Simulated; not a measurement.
Start from ZnO in the wurtzite structure (space group P6_3mc, No. 186; a = 3.231 Å, c = 5.216 Å).

The change: the cell is scaled by 1.0472 in all directions, atoms relaxed at fixed cell.

Levels (PAW, earlier PAW set): PBEsol (420 eV, no SOC); r2SCAN (500 eV, without spin-orbit coupling); HSE06 (420 eV, no SOC); PBEsol+SOC (420 eV, with spin-orbit coupling).

One geometry, relaxed with PBEsol, under each level:

The valence-band top lists the three highest levels at Γ (Kramers pairs under SOC), from the VBM.

```csv
level,band gap,lowest conduction level above the VBM at special points,valence-band top at Γ,electron mass,hole mass,pressure
PBEsol,0.50 eV,Γ 0.50 eV; A 3.06 eV; M 5.15 eV; L 5.33 eV,"0.00, 0.00, -0.05 eV",0.097 mₑ (at Γ),–,-147.6 kbar
r2SCAN,1.02 eV,Γ 1.02 eV; A 3.58 eV; M 5.81 eV; L 5.98 eV,–,0.16 mₑ (at Γ),–,-151.0 kbar
HSE06,…,…,–,–,–,–
PBEsol+SOC,0.49 eV,Γ 0.49 eV; A 3.05 eV; M 5.13 eV; L 5.32 eV,"0.00, -0.02, -0.07 eV",0.097 mₑ (at Γ),"2.0 mₑ along c, 0.23 mₑ across (at Γ)",-147.8 kbar
```

Task: Give the withheld HSE06 results.

Result: 
- HSE06, band gap: 2.20 eV
- HSE06, lowest conduction level above the VBM at special points: Γ 2.20 eV; A 4.82 eV; M 7.14 eV

Single points use the geometry relaxed with PBEsol. Their cutoffs differ, which shifts pressures a little. The spin-orbit shifts are approximate. The cells carry an imposed strain or load. Masses are band curvatures over ±0.01 Å⁻¹ around the edge. No phonon test of stability was made.
